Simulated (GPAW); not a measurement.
GPAW run on NiS2 (P1, 3 atoms in the cell): self-consistent single point.

Level of theory: PBEsol+U, GPAW PAW datasets PBEsol (made by gpaw-setup) (plane waves; GPAW 25.7.0).

```
NiS2
1.0
    0.00000     2.84673     2.84673
    2.84673     0.00000     2.84673
    2.84673     2.84673     0.00000
Ni S
1 2
Cartesian
 -0.03935  -0.08049   0.00706
  1.45767   1.49177   1.37999
  4.27514   4.28218   4.30641
```
Moments meant for the start (each program seeds them in its own way; μB, in the order of the atoms Ni S S): 2.0 0.0 0.0.

Reference input (self-consistent single point, DFT PBEsol, plane waves, GPAW PAW datasets PBEsol (made by gpaw-setup)): spinpol = true; mode = pw; ecut = 850 eV; xc = PBEsol; kpts = 5 5 5; mesh shift (steps) = 0 0 0; occupations.name = methfessel-paxton; occupations.width = 0.1 eV; occupations.order = 0; nbands = -11; symmetry.symmorphic = false; symmetry.tolerance = 0.0005. This run's input differs from it in these lines:

```diff
@@ -18,2 +18,3 @@
             xc='PBEsol',
+            setups={'Ni': ':d,2.0'},
             kpts=(5, 5, 5),
```

Output, abridged:

```
     iter     time        total  log10-change:  magmom
                         energy   eigst   dens
iter:   1 --:--:--   -15.718434                   +2.0008
iter:   2 --:--:--   -15.595178   -0.88  -1.38    +1.0502
iter:   3 --:--:--   -15.311374   -1.42  -1.47    +0.5759
iter:   4 --:--:--   -15.184268   -2.13  -1.54    +0.6551
iter:   5 --:--:--   -15.454053   -2.22  -1.61    +0.6555
iter:   6 --:--:--   -15.177307   -2.15  -1.70    +0.5809
iter:   7 --:--:--   -15.152198   -3.82  -1.99    +0.6129
iter:   8 --:--:--   -15.150996   -3.40  -2.20    +0.6947
iter:   9 --:--:--   -15.154542c  -4.31  -2.77    +0.7824
   [... lines left out ...]
iter:  11 --:--:--   -15.155271c  -5.31  -2.85    +0.7999
iter:  12 --:--:--   -15.155538c  -5.04  -2.83    +0.8075
iter:  13 --:--:--   -15.154981c  -4.92  -2.81    +0.8087
iter:  14 --:--:--   -15.154932c  -6.13  -3.24    +0.8088
iter:  15 --:--:--   -15.154902c  -6.51  -3.35    +0.8087
iter:  16 --:--:--   -15.154900c  -6.09  -3.49    +0.8090
iter:  17 --:--:--   -15.154914c  -6.82  -3.76    +0.8084
iter:  18 --:--:--   -15.154909c  -6.81  -3.94    +0.8074
iter:  19 --:--:--   -15.154907c  -7.19  -4.06c   +0.8075
iter:  20 --:--:--   -15.154908c  -7.25  -4.18c   +0.8076
iter:  21 --:--:--   -15.154909c  -8.28c -4.35c   +0.8075
Converged after 21 iterations.

Dipole moment: (0.678600, 1.478116, -0.138219) |e|*Ang

Total magnetic moment: (0.000000, 0.000000, 0.807549)
Local magnetic moments:
   0 Ni ( 0.000000,  0.000000,  0.614878)
   1 S  ( 0.000000,  0.000000,  0.068425)
   2 S  ( 0.000000,  0.000000,  0.065932)

Energy contributions relative to reference atoms: (reference = -63012.987490)

Kinetic:        +16.848798
Potential:      -14.109693
External:        +0.000000
XC:             -18.283648
Entropy (-ST):   -0.007973
Local:           +0.393621
SIC:             +0.000000
--------------------------
Free energy:    -15.158895
Extrapolated:   -15.154909

Spin contamination: 0.031618 electrons
Showing only first 2 kpts
                      Up                     Down
 Kpt  Band  Eigenvalues  Occupancy  Eigenvalues  Occupancy
   [... lines left out ...]

Fermi level: 7.66362

No gap
No difference between direct/indirect transitions
Energy (eV): -15.154909

Forces in eV/Ang:
  0 Ni    0.11364    0.10700   -0.05019
  1 S    -0.14780   -0.20137    0.28177
  2 S     0.03710    0.09939   -0.23137

Stress tensor:
     0.024059    -0.000443    -0.000485
    -0.000443     0.024885    -0.000115
    -0.000485    -0.000115     0.023296
Stress (GPa, Voigt): [ 3.8547  3.987   3.7324 -0.0185 -0.0777 -0.071 ]
```

The run converged in 21 iterations. GPAW prints stress with tension positive. Against the reference run the pressure goes from -3.96 to -3.86 GPa, the largest force goes from 0.283 to 0.377 eV/Å and the size of the net moment goes from 0.16 to 0.27 μB/atom.

The starting cell comes from a database of computed structures (which also holds hypothetical and non-ambient phases and stackings), without a prior relaxation at this level. Its atoms were displaced at random from the sites of space group no. 225 (fluorite type). This is a hypothetical form of NiS2: the known compound has the pyrite structure, with S–S pairs. With one magnetic atom in the cell only a parallel order is possible. With U or open f shells several self-consistent states can exist. With a pressure of about -4 GPa the cell is away from its equilibrium volume at this level.

Cost on one core of a shared machine: roughly 2 min.
